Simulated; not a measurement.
## A computed series for Al: response to strain

Start from Al in the fcc (Cu type) structure (space group Fm-3m, No. 225; relaxed with 0.1 eV smearing).

```xyz
1
Lattice="0.0000 2.0077 2.0077 2.0077 0.0000 2.0077 2.0077 2.0077 0.0000" Properties=species:S:1:pos:R:3 pbc="T T T"
Al     0.0000     0.0000     0.0000
```

Cartesian axes are those of the cell as printed.

Strains are applied to the cell and any free atomic positions relax; under biaxial strain the out-of-plane vector relaxes too.

Calculations: PBEsol/PAW, scalar-relativistic without spin-orbit coupling.

Candidates:
(a) biaxial strain +1.50 %, plane normal [001], relaxed out of plane
(b) biaxial strain +3.00 %, plane normal [001], relaxed out of plane
(c) biaxial strain −0.50 %, plane normal [001], relaxed out of plane
(d) biaxial strain −2.50 %, plane normal [001], relaxed out of plane
(e) biaxial strain +0.50 %, plane normal [001], relaxed out of plane

### Question
Order them by out-of-plane strain, lowest first.

### Answer
(b) biaxial strain +3.00 %, plane normal [001], relaxed out of plane (-3.05 %), (a) biaxial strain +1.50 %, plane normal [001], relaxed out of plane (-1.61 %), (e) biaxial strain +0.50 %, plane normal [001], relaxed out of plane (-0.60 %), (c) biaxial strain −0.50 %, plane normal [001], relaxed out of plane (+0.59 %), (d) biaxial strain −2.50 %, plane normal [001], relaxed out of plane (+2.79 %)

Stability against distortions was not tested.
